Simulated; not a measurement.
Results of PBEsol (plane waves, PAW) for spinel CdAl₂O₄.

Settings: plane-wave cutoff 500 eV, 8×8×8 k mesh, Fermi–Dirac smearing 0.05 eV, scalar-relativistic PAW data made under PBE.

Computed at the level's own relaxed cell.

Problem. What does this level give for the equilibrium volume per atom, lattice constant a and band gap?

Solution. 
- equilibrium volume per atom = 10.51 Å³/atom
- lattice constant a = 8.380 Å
- band gap = 2.75 eV (on the SCF k mesh)

Spin–orbit coupling is not included.

It cost very roughly 90 core-seconds of CPU time.
